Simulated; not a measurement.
Consider CsGeBr3 in the cubic perovskite structure (space group Pm-3m, No. 221; a = 5.609 Å; a cell from a computed database, its experimental status unchecked).

(Cell as relaxed with PBE.)

Levels (PAW): PBE (420 eV, no spin-orbit coupling); r2SCAN (500 eV, no SOC).

Each level relaxes its own structure.

```tsv
base	PBE	r2SCAN
volume per atom	35.30 Å³	34.08 Å³
lattice parameter a	10.600 bohr	10.477 bohr
band gap	0.76 eV	0.71 eV
```

Perturbation: a hydrostatic pressure of 1.8 GPa.

```csv
quantity,PBE,r2SCAN
band gap,0.44 eV,0.39 eV
"electron mass (degenerate bands, along [100])","0.034, 0.77, 0.77 mₑ (at R)","0.028, 0.80, 0.80 mₑ (at R)"
volume per atom,32.98 Å³,32.09 Å³
```

PBE's band gap lies 0.05 eV above r2SCAN's; PBE's volume per atom lies 0.883 Å³ above r2SCAN's (2.8 %). Neither level is exact; r2SCAN is the comparison here, not a measurement.

Load acts through the strain it causes; cell and atoms are relaxed under it. Effective masses come from finite differences of ±0.01 Å⁻¹. Whether these cells are dynamically stable was not tested. Many cubic perovskites are stable only at high temperature; tilts and polar distortions were not tested.
